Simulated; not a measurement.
# A computed series for KCl: point defects

The parent structure is a 16-atom supercell of KCl in the rock salt structure (space group Fm-3m, No. 225; a = 6.381 Å) at its relaxed geometry.

One neutral defect a cell, atoms relaxed at fixed cell.

Level of theory: Kohn–Sham DFT with the PBE functional, run with PAW and 420 eV plane waves, no spin-orbit coupling.

| case | pressure | largest displacement of a host atom from its site in the perfect cell |
|---|---|---|
| perfect supercell | 0.0 GPa | – |
| K interstitial (started 2.26 Å from the nearest host atom) | 2.6 GPa | 0.39 Å |
| Li interstitial (started 2.26 Å from the nearest host atom) | 1.4 GPa | 0.43 Å |
| Na on a K site | -0.5 GPa | 0.11 Å |
| Sc on a K site, symmetric start | 0.2 GPa | 0.56 Å |
| K vacancy, symmetric start | 0.1 GPa | 0.12 Å |

Other magnetic orders, which the real material may have, were not ruled out. The cell is small, so the values are those of an ordered compound at a high defect concentration; dilute-limit values will differ. A case with no gap was solved on a k-mesh chosen for an insulator, which is coarse for it. Defects with a symmetric start kept the site's symmetry and may sit on a saddle; the others started slightly shaken. Starting moments died away, wholly or in part, for K interstitial (started 2.26 Å from the nearest host atom), Li interstitial (started 2.26 Å from the nearest host atom) and Na on a K site; another magnetic solution may exist.
